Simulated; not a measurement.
The parent structure is Pt in the fcc (Cu type) structure (space group Fm-3m, No. 225; a = 3.9719 Å; relaxed with 0.1 eV smearing). Axes: x, y, z lie along the cube axes.

(Cell as relaxed with PBE.)

Levels (PAW, earlier PAW set): PBE (420 eV, no spin-orbit coupling); r2SCAN (500 eV, no spin-orbit coupling).

Each level relaxes its own structure.

```
base                      PBE    r2SCAN
-------------------  --------  --------
volume per atom      15.66 Å³  15.31 Å³
lattice parameter a   3.972 Å   3.942 Å
band gap                 zero      zero
```

One thing is altered: compressive biaxial strain of 1.74 % in the plane normal to [001], as in epitaxy on a mismatched substrate; the out-of-plane cell vector and the atoms relax.

```tsv
quantity	PBE	r2SCAN
out-of-plane strain	+2.44 %	+2.48 %
band gap	zero	zero
mean in-plane stress (compression positive)	+4.5 GPa	+4.8 GPa
```

PBE's out-of-plane strain lies 0.04 % below r2SCAN's; PBE's in-plane stress lies 0.3 GPa below r2SCAN's; the two agree on the band gap. Neither level is exact; r2SCAN is the comparison here, not a measurement.

No phonon test of stability was made. All final runs are without spin polarisation.
